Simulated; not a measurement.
Start of a relaxation of rock-salt TiN (1 1 1) on Si0.875Ge0.125, ordered (1 1 1), Ga on 2 of 4 substrate sites at each interface (film strained to the substrate, started from cuts of the bulks and a machine-learned relaxation; slabs Ge4Si32Ga4 and N28Ti28, which can lie off the formulas), prepared with a machine-learned potential:

```
CELL_PARAMETERS angstrom
      7.77865     0.00000     0.01679
     -3.88933     6.73651    -0.01500
     -0.26645    -2.83296    26.09381
ATOMIC_POSITIONS crystal
  Ge 0.98261 0.89833 0.06681
  Si 0.45708 0.42878 0.06233
  Ga 0.30195 0.62291 0.04207
  Ga 0.88696 0.13613 0.04139
  Si 0.52646 0.97676 0.05645
  Si 0.98843 0.46332 0.07735
  Si 0.77634 0.53958 0.03639
  Si 0.31159 0.08984 0.03427
  Ge 0.67487 0.32937 0.19079
  Si 0.19058 0.83979 0.19205
  Si 0.00927 0.98249 0.16182
  Si 0.50084 0.48624 0.15753
  Si 0.18299 0.33112 0.19205
  Si 0.67948 0.83159 0.18862
  Si 0.51197 0.98498 0.15433
  Si 0.01417 0.49418 0.16664
  Ge 0.37835 0.72113 0.31436
  Si 0.87392 0.22011 0.31253
  Si 0.69942 0.37350 0.28350
  Si 0.20293 0.87747 0.28322
  Si 0.87378 0.72010 0.31264
  Si 0.37682 0.22109 0.31423
  Si 0.20089 0.36937 0.28318
  Si 0.70441 0.87573 0.28071
  Ge 0.06891 0.10508 0.43302
  Si 0.56807 0.60588 0.43854
  Si 0.39714 0.76137 0.40775
  Si 0.89277 0.26202 0.40351
  Si 0.57355 0.10821 0.43643
  Si 0.06655 0.60628 0.43463
  Si 0.88847 0.75282 0.40418
  Si 0.40385 0.26433 0.40562
  Ga 0.77610 0.49870 0.56740
  Ga 0.28366 0.00922 0.55932
  Si 0.08753 0.14484 0.52381
  Si 0.57925 0.63737 0.53066
  Si 0.23088 0.47924 0.55867
  Si 0.77592 0.98474 0.55843
  Si 0.61347 0.14914 0.52728
  Si 0.08983 0.65381 0.52511
  N  0.57801 0.59428 0.63249
  N  0.72430 0.32106 0.62744
  N  0.85431 0.02197 0.62522
  N  0.15510 0.45327 0.62382
  N  0.28593 0.15561 0.62739
  N  0.43078 0.88528 0.63178
  N  0.99335 0.72920 0.62867
  N  0.69482 0.11289 0.72015
  N  0.83565 0.82779 0.72168
  N  0.98035 0.53717 0.72103
  N  0.26114 0.96601 0.72009
  N  0.40393 0.67891 0.72037
  N  0.54639 0.39394 0.72190
  N  0.11812 0.25091 0.71930
  N  0.81052 0.62714 0.81686
  N  0.95315 0.34140 0.81699
  N  0.09515 0.05585 0.81662
  N  0.38057 0.48227 0.81678
  N  0.52390 0.19743 0.81622
  N  0.66543 0.91291 0.81650
  N  0.23842 0.76921 0.81621
  N  0.92587 0.14668 0.91442
  N  0.07461 0.86069 0.91326
  N  0.21327 0.57031 0.91531
  N  0.49774 0.00200 0.91364
  N  0.64137 0.71491 0.91314
  N  0.78702 0.43070 0.91436
  N  0.35681 0.28583 0.91426
  Ti 0.62839 0.84902 0.66813
  Ti 0.77557 0.56752 0.67297
  Ti 0.91724 0.27970 0.66660
  Ti 0.20295 0.70722 0.66664
  Ti 0.34590 0.41674 0.66697
  Ti 0.49199 0.13867 0.66832
  Ti 0.05785 0.98784 0.66697
  Ti 0.75116 0.36731 0.76745
  Ti 0.89369 0.08365 0.76683
  Ti 0.03727 0.79647 0.76731
  Ti 0.31934 0.22281 0.76687
  Ti 0.46425 0.93864 0.76633
  Ti 0.60602 0.65349 0.76740
  Ti 0.17925 0.50869 0.76667
  Ti 0.86877 0.88680 0.86300
  Ti 0.01345 0.59832 0.86431
  Ti 0.15289 0.31349 0.86452
  Ti 0.43668 0.73968 0.86331
  Ti 0.58372 0.45416 0.86357
  Ti 0.72610 0.17271 0.86421
  Ti 0.29783 0.02849 0.86367
  Ti 0.98452 0.40541 0.96325
  Ti 0.12557 0.11529 0.95868
  Ti 0.27644 0.83041 0.95924
  Ti 0.55647 0.25929 0.96103
  Ti 0.69196 0.96902 0.95574
  Ti 0.84969 0.69424 0.95574
  Ti 0.41946 0.53839 0.95733
```

Level of theory: PBE (plane waves to 420 eV, PAW). Spin–orbit coupling is left out; the runs are not spin-polarised. Its k-point mesh 4×4×1, Fermi–Dirac width 0.05 eV.

Held fixed: cell quantities a, b, gamma; free forces relaxed under 0.04 eV/Å.

What does it relax into, and how much energy is released?

The energy falls by 1.461 eV, and the end has space group P1.

```
CELL_PARAMETERS angstrom
      7.77854    -0.00004     0.04500
     -3.88941     6.73648     0.00465
     -0.17087    -2.70257    25.67402
ATOMIC_POSITIONS crystal
  Ge 0.95868 0.91373 0.05106
  Si 0.49848 0.44886 0.05176
  Ga 0.25948 0.58083 0.04354
  Ga 0.87091 0.19133 0.04445
  Si 0.50838 0.94332 0.05174
  Si 0.01095 0.47773 0.10194
  Si 0.83924 0.53598 0.04071
  Si 0.32003 0.09704 0.04250
  Ge 0.65115 0.30877 0.18615
  Si 0.18781 0.84242 0.18814
  Si 0.99835 0.97061 0.14926
  Si 0.49933 0.47780 0.14702
  Si 0.18313 0.31359 0.18565
  Si 0.67537 0.81798 0.18181
  Si 0.50237 0.96414 0.14718
  Si 0.00974 0.49220 0.18898
  Ge 0.36758 0.70082 0.30756
  Si 0.86801 0.20509 0.30536
  Si 0.68549 0.35756 0.28017
  Si 0.20208 0.87671 0.28122
  Si 0.86677 0.70591 0.30828
  Si 0.37460 0.21156 0.31715
  Si 0.20073 0.34763 0.27842
  Si 0.69790 0.85967 0.27513
  Ge 0.05657 0.08712 0.42858
  Si 0.55991 0.59105 0.44253
  Si 0.38681 0.73202 0.40235
  Si 0.88396 0.24548 0.39790
  Si 0.56299 0.07693 0.43179
  Si 0.05751 0.58901 0.43169
  Si 0.87415 0.73352 0.40177
  Si 0.39950 0.25033 0.40809
  Ga 0.74468 0.43725 0.55773
  Ga 0.26869 0.01979 0.55719
  Si 0.07197 0.14437 0.52011
  Si 0.56693 0.61606 0.54058
  Si 0.21954 0.47682 0.55913
  Si 0.77580 0.96461 0.56068
  Si 0.58794 0.08918 0.52268
  Si 0.07739 0.64780 0.52385
  N  0.58489 0.60964 0.63204
  N  0.73432 0.33242 0.62915
  N  0.86248 0.03539 0.62682
  N  0.16373 0.46546 0.62591
  N  0.29976 0.17346 0.62857
  N  0.44276 0.89508 0.63218
  N  0.01535 0.75461 0.63201
  N  0.69999 0.12260 0.72063
  N  0.84160 0.83707 0.72168
  N  0.98707 0.54994 0.72084
  N  0.27059 0.97899 0.72113
  N  0.41183 0.69049 0.72139
  N  0.55652 0.40529 0.72137
  N  0.12644 0.26239 0.71979
  N  0.81390 0.63514 0.81795
  N  0.95596 0.34872 0.81761
  N  0.09939 0.06295 0.81777
  N  0.38409 0.49094 0.81767
  N  0.52694 0.20542 0.81774
  N  0.67034 0.92067 0.81773
  N  0.24298 0.77859 0.81780
  N  0.92538 0.14704 0.91449
  N  0.07254 0.86467 0.91542
  N  0.21461 0.57682 0.91424
  N  0.49879 0.00604 0.91583
  N  0.64199 0.71913 0.91448
  N  0.78317 0.43357 0.91351
  N  0.35632 0.29006 0.91582
  Ti 0.63309 0.85713 0.67015
  Ti 0.78621 0.58169 0.67025
  Ti 0.92712 0.29416 0.66817
  Ti 0.21396 0.72403 0.66839
  Ti 0.36018 0.43068 0.66929
  Ti 0.50152 0.14683 0.66776
  Ti 0.06821 0.00145 0.66798
  Ti 0.75516 0.37834 0.76863
  Ti 0.90020 0.09416 0.76848
  Ti 0.04146 0.80387 0.76903
  Ti 0.32449 0.23347 0.76862
  Ti 0.47168 0.95055 0.76887
  Ti 0.61441 0.66460 0.76957
  Ti 0.18522 0.51997 0.76844
  Ti 0.87037 0.89242 0.86622
  Ti 0.01481 0.60685 0.86601
  Ti 0.15645 0.31993 0.86680
  Ti 0.44146 0.74723 0.86668
  Ti 0.58515 0.46273 0.86617
  Ti 0.72658 0.17608 0.86653
  Ti 0.29919 0.03509 0.86776
  Ti 0.98152 0.40487 0.95808
  Ti 0.12395 0.11679 0.96263
  Ti 0.27445 0.83347 0.96243
  Ti 0.55679 0.26512 0.96374
  Ti 0.69874 0.97305 0.96057
  Ti 0.84125 0.68993 0.95854
  Ti 0.41423 0.54638 0.95948
```
